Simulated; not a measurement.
The parent structure is GaSe in the beta-GaS type structure (space group P6_3/mmc, No. 194; a = 3.705 Å, c = 15.508 Å).

Calculations: PBEsol-D3(BJ), without spin-orbit coupling.

One change was made to it. Results:

```json
[
 {"quantity": "valence-band top at Γ (three highest levels, from the VBM)", "base": "0.00, -1.24, -1.24 eV", "after": "0.00, -0.84, -0.84 eV"},
 {"quantity": "hole mass (principal values)", "base": "0.075, 1.5, 1.5 mₑ", "after": "0.22, 1.4, 1.4 mₑ"},
 {"quantity": "band gap", "base": "0.82 eV", "after": "1.03 eV"},
 {"quantity": "electron mass (principal values)", "base": "0.20, 0.51, 0.53 mₑ", "after": "0.40, 0.40, 0.45 mₑ"},
 {"quantity": "smallest direct gap", "base": "0.93 eV", "after": "2.53 eV"}
]
```

Problem. Which of these changes matches the shifts?
(A) Se → Os
(B) Ga → Cd
(C) Ga → B

Solution. C, Ga → B. For comparison, the band gap in the other runs: Se → Os gives zero; Ga → Cd gives 0.50 eV.

Effective masses come from finite differences of ±0.01 Å⁻¹. A substituted structure can be a hypothetical phase: it was relaxed in the symmetry of its start and not tested for stability. No spin polarisation for GaOs.
